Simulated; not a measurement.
Starting structure for NH3 on the 1x1 (100) surface of rock-salt MgO (cut with top plane Mg + O), one in a 2x2 cell, started at the site 'bridge Mg-O (span 2.1 Å)'.

Host crystal: rock-salt MgO, with a band gap (PBE, scalar-relativistic without spin-orbit coupling).

```
CELL_PARAMETERS angstrom
      6.01553     0.00000     0.00000
      0.00000     6.01553     0.00000
      0.00000     0.00000    25.50000
ATOMIC_POSITIONS crystal
  Mg 0.25000 0.25000 0.37584
  Mg 0.25000 0.75000 0.37584
  Mg 0.75000 0.25000 0.37584
  Mg 0.75000 0.75000 0.37584
  O  0.00000 0.00000 0.37390
  O  0.00000 0.50000 0.37390
  O  0.50000 0.00000 0.37390
  O  0.50000 0.50000 0.37390
  Mg 0.00000 0.00000 0.45809
  Mg 0.00000 0.50000 0.45809
  Mg 0.50000 0.00000 0.45809
  Mg 0.50000 0.50000 0.45809
  O  0.25000 0.25000 0.45846
  O  0.25000 0.75000 0.45846
  O  0.75000 0.25000 0.45846
  O  0.75000 0.75000 0.45846
  Mg 0.25000 0.25000 0.54191
  Mg 0.25000 0.75000 0.54191
  Mg 0.75000 0.25000 0.54191
  Mg 0.75000 0.75000 0.54191
  O  0.00000 0.00000 0.54154
  O  0.00000 0.50000 0.54154
  O  0.50000 0.00000 0.54154
  O  0.50000 0.50000 0.54154
  Mg 0.00000 0.00000 0.62416
  Mg 0.00000 0.50000 0.62416
  Mg 0.50000 0.00000 0.62416
  Mg 0.50000 0.50000 0.62416
  O  0.25000 0.25000 0.62610
  O  0.25000 0.75000 0.62610
  O  0.75000 0.25000 0.62610
  O  0.75000 0.75000 0.62610
  N  0.12500 0.12500 0.71864
  H  0.28126 0.12500 0.73355
  H  0.04687 0.26033 0.73355
  H  0.04687 0.98967 0.73355
```

The numbers are results of PBE (plane waves to 420 eV, PAW), not measurements.

Slab: 36 atoms, 6.4 Å thick at the start under the adsorbate (thin: gaps and levels are the slab's own); k 3x3x1, smearing 0.01 eV, dipole-corrected; 16 atoms held, the rest relaxed; no symmetry held; no spin, no spin-orbit, no U, no dispersion correction. Held atoms (counted from 1): 1, 2, 3, 4, 5, 6, 7, 8, 9, 10, 11, 12, 13, 14, 15, 16.

**Question.** Which atoms move most when this structure relaxes, how far, and what energy is gained?

**Answer.** the energy falls by 0.65 eV. At the end it is bonded to Mg. In PBE it is, or lies within 0.03 eV of, the lowest of the starts that converged. Moves over a fifth of the largest (Å, atoms counted from 1):

```csv
atom,Δx,Δy,Δz
H35,-1.09,-0.75,-0.22
N33,-0.74,-0.52,-0.01
H34,-0.85,0.05,-0.23
H36,-0.27,-0.48,0.27
```

Path of the relaxation:

```json
[
 {"step": "1", "E − E_final (eV)": "0.655"},
 {"step": "3", "E − E_final (eV)": "0.247"},
 {"step": "4", "E − E_final (eV)": "0.134"},
 {"step": "6", "E − E_final (eV)": "0.038"},
 {"step": "7", "E − E_final (eV)": "0.023"},
 {"step": "9", "E − E_final (eV)": "0.004"},
 {"step": "10", "E − E_final (eV)": "0.004"},
 {"step": "12", "E − E_final (eV)": "0.000"}
]
```
